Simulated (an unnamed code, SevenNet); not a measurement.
# C11b MoSi₂, formation enthalpy

Reference value: -0.496 ± 0.02 eV/atom (measured, 298 K, copied from a table, unchecked, not corrected to a static lattice; as tabulated in Wang et al. (2021), doi:10.1038/s41598-021-94550-5).

```tsv
level (code)	value (eV/atom)	difference (eV/atom)
SevenNet-l3i5	-0.514	-0.018
LDA (unnamed code)	-0.589	-0.093
PBE (unnamed code)	-0.495	+0.001
PBEsol (unnamed code)	-0.604	-0.108
PBE-D3(BJ) (unnamed code)	-0.627	-0.131
PBE-D4 (unnamed code)	-0.626	-0.130
r²SCAN (unnamed code)	-0.472	+0.024
B3LYP (VWN-RPA form) (unnamed code)	-0.221	+0.275
HSE06 (unnamed code)	-0.554	-0.058
PBE0 (unnamed code)	-0.579	-0.083
r²SCAN0 (unnamed code)	-0.590	-0.094
Hartree–Fock (unnamed code)	-0.093	+0.403
```

Once the reference is moved by up to 0.100 eV/atom (a margin picked here for doubts on the reference and the settings, and for temperature and zero-point motion) and values within 0.010 eV/atom count as equal, the nearest can be PBE (+0.001 eV/atom), SevenNet-l3i5 (-0.018 eV/atom), r²SCAN (+0.024 eV/atom), HSE06 (-0.058 eV/atom), PBE0 (-0.083 eV/atom), LDA (-0.093 eV/atom), r²SCAN0 (-0.094 eV/atom) or PBEsol (-0.108 eV/atom). Farthest off among them: Hartree–Fock (+0.403 eV/atom). Within the reference's own bar: SevenNet-l3i5, PBE.

The measured value isn't corrected to a static lattice, so vibrations enter the comparison.  B3LYP (VWN-RPA form), PBE0, r²SCAN0: the run has no spin polarisation, so it can have missed a magnetic state. HSE06: exact exchange on metals is sensitive to the k mesh and can open a false gap. HSE06: the run warned that the count of filled bands differs between k points. Each level is taken at its own relaxed cell. Cutoffs and k meshes differ between the levels. The unnamed code's density-functional and Hartree–Fock values are scalar-relativistic unless marked +SOC, with PAW data made under PBE.

Machine-learned potentials (SevenNet-l3i5) are trained on DFT data: a solid inside that data is no test of them.

Differences are worked out from the printed values.

The unnamed code is a program for electronic structure.
